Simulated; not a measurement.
Consider the energy of the reaction as written. Reaction: cell B → cell A + 1/2 O2 (gas). A negative value means that the right-hand side lies lower.

Cell A: a slab of MgO (rock salt, Fm-3m) cut along (100), 78 atoms, square cell of 8.93 Å (79.7 Å²), symmetry P4mm within 0.02 Å, 10.6 Å thick under 17 Å of vacuum, in-plane vectors held at the crystal's; planes from bottom to top: Mg9O9 × 3 | Mg9O8F | SF4 | F, its two faces unlike (dipole correction applied); added, foreign or displaced atoms, above the top plane and within the planes: SF5 with no bond to the solid, its shortest S···Mg distance 3.43 Å; F bound to 5 Mg at 2.09–2.23 Å; spin state with PBE: run without spin, k-point mesh 3×3×1.
```yaml
crystal:
  lattice:
    - [8.92731, 0.00000, 0.00000]
    - [0.00000, 8.92731, 0.00000]
    - [0.00000, 0.00000, 27.85148]
  atoms:
    - { symbol: Mg, position: [0.00000, 0.00021, 0.36734] }
    - { symbol: Mg, position: [0.16659, 0.16667, 0.29208] }
    - { symbol: Mg, position: [0.00000, 0.00056, 0.51886] }
    - { symbol: Mg, position: [0.16739, 0.16667, 0.44352] }
    - { symbol: O, position: [0.16706, 0.16667, 0.36745] }
    - { symbol: O, position: [0.00000, 0.00002, 0.29030] }
    - { symbol: O, position: [0.16960, 0.16667, 0.51862] }
    - { symbol: O, position: [0.00000, 0.99975, 0.44297] }
    - { symbol: Mg, position: [0.33269, 0.33397, 0.36702] }
    - { symbol: Mg, position: [0.50000, 0.50008, 0.29208] }
    - { symbol: Mg, position: [0.32404, 0.34263, 0.52089] }
    - { symbol: Mg, position: [0.50000, 0.49928, 0.44352] }
    - { symbol: O, position: [0.50000, 0.49961, 0.36745] }
    - { symbol: O, position: [0.33327, 0.33340, 0.29014] }
    - { symbol: O, position: [0.50000, 0.49706, 0.51862] }
    - { symbol: O, position: [0.33441, 0.33226, 0.44361] }
    - { symbol: Mg, position: [0.66645, 0.66667, 0.36734] }
    - { symbol: Mg, position: [0.83337, 0.83330, 0.29208] }
    - { symbol: Mg, position: [0.66610, 0.66667, 0.51886] }
    - { symbol: Mg, position: [0.83369, 0.83297, 0.44320] }
    - { symbol: O, position: [0.83317, 0.83350, 0.36741] }
    - { symbol: O, position: [0.66665, 0.66667, 0.29030] }
    - { symbol: O, position: [0.83512, 0.83155, 0.51972] }
    - { symbol: O, position: [0.66691, 0.66667, 0.44297] }
    - { symbol: Mg, position: [0.00000, 0.66667, 0.36719] }
    - { symbol: Mg, position: [0.16663, 0.83330, 0.29208] }
    - { symbol: Mg, position: [0.00000, 0.66667, 0.51886] }
    - { symbol: Mg, position: [0.16631, 0.83297, 0.44320] }
    - { symbol: O, position: [0.16683, 0.83350, 0.36741] }
    - { symbol: O, position: [0.00000, 0.66667, 0.29028] }
    - { symbol: O, position: [0.16488, 0.83155, 0.51972] }
    - { symbol: O, position: [0.00000, 0.66667, 0.44268] }
    - { symbol: Mg, position: [0.33269, 0.99936, 0.36702] }
    - { symbol: Mg, position: [0.50000, 0.16667, 0.29180] }
    - { symbol: Mg, position: [0.32404, 0.99070, 0.52089] }
    - { symbol: Mg, position: [0.50000, 0.16667, 0.44014] }
    - { symbol: O, position: [0.50000, 0.16667, 0.36682] }
    - { symbol: O, position: [0.33327, 0.99994, 0.29014] }
    - { symbol: O, position: [0.33441, 0.00108, 0.44361] }
    - { symbol: Mg, position: [0.66731, 0.33397, 0.36702] }
    - { symbol: Mg, position: [0.83337, 0.50004, 0.29208] }
    - { symbol: Mg, position: [0.67596, 0.34263, 0.52089] }
    - { symbol: Mg, position: [0.83369, 0.50036, 0.44320] }
    - { symbol: O, position: [0.83317, 0.49984, 0.36741] }
    - { symbol: O, position: [0.66673, 0.33340, 0.29014] }
    - { symbol: O, position: [0.83512, 0.50178, 0.51972] }
    - { symbol: O, position: [0.66559, 0.33226, 0.44361] }
    - { symbol: Mg, position: [0.00000, 0.33312, 0.36734] }
    - { symbol: Mg, position: [0.16663, 0.50004, 0.29208] }
    - { symbol: Mg, position: [0.00000, 0.33277, 0.51886] }
    - { symbol: Mg, position: [0.16631, 0.50036, 0.44320] }
    - { symbol: O, position: [0.16683, 0.49984, 0.36741] }
    - { symbol: O, position: [0.00000, 0.33331, 0.29030] }
    - { symbol: O, position: [0.16488, 0.50178, 0.51972] }
    - { symbol: O, position: [0.00000, 0.33358, 0.44297] }
    - { symbol: Mg, position: [0.33355, 0.66667, 0.36734] }
    - { symbol: Mg, position: [0.50000, 0.83325, 0.29208] }
    - { symbol: Mg, position: [0.33390, 0.66667, 0.51886] }
    - { symbol: Mg, position: [0.50000, 0.83405, 0.44352] }
    - { symbol: O, position: [0.50000, 0.83373, 0.36745] }
    - { symbol: O, position: [0.33335, 0.66667, 0.29030] }
    - { symbol: O, position: [0.50000, 0.83627, 0.51862] }
    - { symbol: O, position: [0.33309, 0.66667, 0.44297] }
    - { symbol: Mg, position: [0.66731, 0.99936, 0.36702] }
    - { symbol: Mg, position: [0.83341, 0.16667, 0.29208] }
    - { symbol: Mg, position: [0.67596, 0.99070, 0.52089] }
    - { symbol: Mg, position: [0.83261, 0.16667, 0.44352] }
    - { symbol: O, position: [0.83294, 0.16667, 0.36745] }
    - { symbol: O, position: [0.66673, 0.99994, 0.29014] }
    - { symbol: O, position: [0.83040, 0.16667, 0.51862] }
    - { symbol: O, position: [0.66559, 0.00108, 0.44361] }
    - { symbol: S, position: [0.50000, 0.16667, 0.61470] }
    - { symbol: F, position: [0.50000, 0.16667, 0.67131] }
    - { symbol: F, position: [0.50000, 0.16667, 0.51533] }
    - { symbol: F, position: [0.50000, 0.96744, 0.61567] }
    - { symbol: F, position: [0.50000, 0.36590, 0.61567] }
    - { symbol: F, position: [0.69923, 0.16667, 0.61567] }
    - { symbol: F, position: [0.30077, 0.16667, 0.61567] }
```

Cell B: a slab of MgO (rock salt, Fm-3m) cut along (100), 79 atoms, square cell of 8.93 Å (79.7 Å²), symmetry P4mm within 0.02 Å, 12.4 Å thick under 16 Å of vacuum, in-plane vectors held at the crystal's; planes from bottom to top: Mg9O9 × 4 | F | SF4 | F; added, foreign or displaced atoms, above the top plane: SF6 with no bond to the solid, its shortest F···Mg distance 3.58 Å; spin state with PBE: run without spin, k-point mesh 3×3×1.
```xyz
79
Lattice="8.9273 0.0000 0.0000 0.0000 8.9273 0.0000 0.0000 0.0000 28.0522" Properties=species:S:1:pos:R:3 pbc="T T T"
Mg     0.0000     8.9272    10.0690
Mg     1.4877     1.4879     7.9782
Mg     0.0000     8.9275    14.2807
Mg     1.4878     1.4879    12.1882
O      1.4876     1.4879    10.0767
O      0.0000     8.9272     7.9268
O      1.4889     1.4879    14.3316
O      0.0000     8.9275    12.1814
Mg     2.9755     2.9761    10.0687
Mg     4.4637     4.4638     7.9782
Mg     2.9757     2.9758    14.2772
Mg     4.4637     4.4638    12.1882
O      4.4637     4.4639    10.0767
O      2.9757     2.9759     7.9269
O      4.4637     4.4627    14.3316
O      2.9749     2.9766    12.1791
Mg     5.9517     5.9515    10.0690
Mg     7.4396     7.4393     7.9780
Mg     5.9513     5.9515    14.2807
Mg     7.4396     7.4392    12.1885
O      7.4397     7.4391    10.0767
O      5.9516     5.9515     7.9268
O      7.4392     7.4397    14.3309
O      5.9514     5.9515    12.1814
Mg     0.0000     5.9515    10.0688
Mg     1.4878     7.4393     7.9780
Mg     0.0000     5.9515    14.2799
Mg     1.4877     7.4392    12.1885
O      1.4876     7.4391    10.0767
O      0.0000     5.9515     7.9265
O      1.4882     7.4397    14.3309
O      0.0000     5.9515    12.1810
Mg     2.9755     8.9270    10.0687
Mg     4.4637     1.4879     7.9783
Mg     2.9757     8.9272    14.2772
Mg     4.4637     1.4879    12.1859
O      4.4637     1.4879    10.0762
O      2.9757    -0.0001     7.9269
O      4.4637     1.4879    14.3134
O      2.9749     8.9265    12.1791
Mg     5.9518     2.9761    10.0687
Mg     7.4396     4.4638     7.9780
Mg     5.9516     2.9758    14.2772
Mg     7.4396     4.4639    12.1885
O      7.4397     4.4639    10.0767
O      5.9517     2.9759     7.9269
O      7.4392     4.4634    14.3309
O      5.9524     2.9766    12.1791
Mg     0.0000     2.9759    10.0690
Mg     1.4878     4.4638     7.9780
Mg     0.0000     2.9755    14.2807
Mg     1.4877     4.4639    12.1885
O      1.4876     4.4639    10.0767
O      0.0000     2.9758     7.9268
O      1.4882     4.4634    14.3309
O      0.0000     2.9756    12.1814
Mg     2.9756     5.9515    10.0690
Mg     4.4637     7.4392     7.9782
Mg     2.9760     5.9515    14.2807
Mg     4.4637     7.4393    12.1882
O      4.4637     7.4392    10.0767
O      2.9757     5.9515     7.9268
O      4.4637     7.4404    14.3316
O      2.9760     5.9515    12.1814
Mg     5.9518     8.9270    10.0687
Mg     7.4396     1.4879     7.9782
Mg     5.9516     8.9272    14.2772
Mg     7.4395     1.4879    12.1882
O      7.4397     1.4879    10.0767
O      5.9517     8.9272     7.9269
O      7.4384     1.4879    14.3316
O      5.9524     8.9265    12.1791
S      4.4637     1.4879    18.7742
F      4.4637     1.4879    20.3692
F      4.4637     1.4879    17.1764
F      4.4637     8.8178    18.7738
F      4.4637     3.0853    18.7738
F      6.0610     1.4879    18.7738
F      2.8663     1.4879    18.7738
```

Reference: an isolated O2 molecule (triplet) in a box of 11 × 11 × 13 Å.

Plane-wave PAW calculations with the program, its PAW set soft_1, cutoff 420 eV. The structures are at rest with PBE+D3(BJ), within the held lattices; other levels are single points on them. Neutral cells; Fermi-Dirac smearing of at most 0.05 eV in the solids, energies taken to zero width. The lattices are those relaxed with PBE+D3(BJ), so at other levels the solids can be strained, which adds to the spread. Both slabs are relaxed on a coarser mesh till forces fall under 0.03 eV/Å, cell B from a start prepared with the learned potential CHGNet. A dispersion term (D3(BJ), or D4 for r2SCAN) was computed beside these levels and is taken off wherever the name lacks it. Space groups of crystals are read within 0.01 Å. Static lattices, no vibrational contributions. Cells are local rest points, mostly with their start's symmetry. Values are for these cell sizes. Cell A has symmetry P4mm within 0.02 Å and got no random move, so less symmetric positions, which may lie lower, weren't tried. Cell B has symmetry P4mm within 0.02 Å and got no random move, so less symmetric positions, which may lie lower, weren't tried.

**Question.** Estimate the value that PBE+D3(BJ) returns for this input.

**Answer.** 0.08 eV, for cell B → cell A + 1/2 O2 (gas).

**Question.** What do the other levels give, and how wide is the spread?

**Answer.** 
| Method | value (eV) | less PBE+D3(BJ) |
|---|---|---|
| PBE | 0.27 | 0.19 |

The levels shown span 0.19 eV, from PBE+D3(BJ) (0.08) to PBE (0.27).
